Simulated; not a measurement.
Start from BP in the zinc blende structure (space group F-43m, No. 216; a = 4.5202 Å). Axes: x, y, z lie along the cube axes.

The change: tensile biaxial strain of 0.77 % in the plane normal to [001], as in epitaxy on a mismatched substrate; the out-of-plane cell vector and the atoms relax.

Levels (PAW): PBEsol (420 eV, spin-orbit coupling left out); r2SCAN (500 eV, spin-orbit coupling left out); HSE06 (420 eV, no SOC).

At the geometry relaxed with PBEsol, these levels gave the following band gaps, in shuffled order: (a) 1.25 eV, (b) 0.98 eV, (c) 1.79 eV.

Match each gap to its level.

(a) r2SCAN; (b) PBEsol; (c) HSE06.

Single points use the geometry relaxed with PBEsol. The hybrid gap comes from the SCF mesh plus the semilocal run's edge points and a few special points and is an upper bound. No phonon test of stability was made.
